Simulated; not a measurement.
## Step by step: energy of one form of YOF over another

Consider the energy of one form of YOF over another. The value is E(A) − E(B), in meV per atom.

A: YOF (R-3m), 6 atoms in the cell; this is a cell whose start was taken from, or built on, an entry of a structure database, and that this text hasn't matched to a measured one.
```xyz
6
Lattice="-1.9098 3.3079 0.0000 -3.8197 0.0000 0.0000 -1.9098 1.1026 6.3697" Properties=species:S:1:pos:R:3 pbc="T T T"
Y     -1.9098     1.1026     1.4170
Y     -5.7295     3.3079     4.9527
O     -3.8197     2.2053     5.5124
O     -3.8197     2.2053     0.8572
F     -5.7295     3.3079     2.4827
F     -1.9098     1.1026     3.8870
```

B: YOF (P4/nmm), 6 atoms in the cell; this is a cell whose start was taken from, or built on, an entry of a structure database, and that this text hasn't matched to a measured one.
```
YFO
1.0
    3.85990     0.00000     0.00000
    0.00000     3.85990     0.00000
    0.00000     0.00000     5.50006
Y O F
2 2 2
Direct
  0.50000   0.00000   0.70956
  0.00000   0.50000   0.29044
  0.00000   0.00000   0.50000
  0.50000   0.50000   0.50000
  0.50000   0.50000   0.00000
  0.00000   0.00000   0.00000
```

Setting: static, neutral cells (PAW) whose structures rest at the PBE level. The program runs with its PAW set soft_1. Other levels take these structures. The lattices are those relaxed with PBE, so at other levels the solids can be strained, which adds to the spread. A dispersion term (D3(BJ), or D4 for r2SCAN) was computed beside these levels and is taken off wherever the name lacks it. Space groups of crystals are read within 0.01 Å.

Total energies of the cells in eV, at zero smearing width. They compare only within one column; the weights balance every element.

| cell | atoms | weight | PBE | PBE+D3(BJ) |
|---|---|---|---|---|
| A: YOF (R-3m) | 6 | +1 | -10461.73642 | -10462.88056 |
| B: YOF (P4/nmm) | 6 | −1 | -10461.68891 | -10462.81130 |

PBE: (-10461.73642) − (-10461.68891) = -0.048 eV; dividing by 6 atoms gives -8 meV/atom.

PBE+D3(BJ): (-10462.88056) − (-10462.81130) = -0.069 eV; dividing by 6 atoms gives -12 meV/atom.

What follows from the PBE value: Against the thermal energy at 300 K, k_BT = 25.9 meV, the difference of 7.9 meV per atom is 0.31 k_BT. To turn the order at 1000 K, where k_BT = 86.2 meV, the higher one would need 0.092 k_B per atom more entropy.
